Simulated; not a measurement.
Consider a (110) superlattice of 8 layers of LiBr and 12 of NaCl (both in the rock salt type), in-plane lattice that of LiBr; the cell holds Li8Br8Na12Cl12. Offsets are the edge of NaCl less that of LiBr.

Levels used, each named beside its values: PBE (plane waves to 420 eV, PAW); HSE06 (plane waves to 420 eV, PAW). Geometries and values that name no level are of the first. Spin–orbit coupling is left out; PBE gaps are too small against experiment. Its k-point mesh 6×5×1, Fermi–Dirac width 0.01 eV. HSE06 ran on meshes of its own (5×4×5); its edges and gaps are taken over the mesh and over extra points off it, mostly where PBE has its edges.

**Question.** Predict its period, gap and band alignment.

**Answer.** 
| Quantity | Value |
|---|---|
| period | 40.37 Å |
| in-plane lattice vector | 3.896 Å |
| strain of bulk NaCl held on this lattice, in plane and along the normal | -3.29 %, then +2.43 % |
| PBE gap of the superlattice over the mesh and listed points off it | 4.11 eV |
| valence offset, NaCl less LiBr (PBE) | -1.03 eV |
| conduction offset, NaCl less LiBr (PBE) | -0.91 eV |
| alignment (PBE) | type II (staggered) |
| valence offset, NaCl less LiBr (HSE06 edges on the PBE line-up) | -1.18 eV |
| conduction offset, NaCl less LiBr (HSE06 edges on the PBE line-up) | -0.91 eV |
| alignment (HSE06 edges on the PBE line-up) | type II (staggered) |
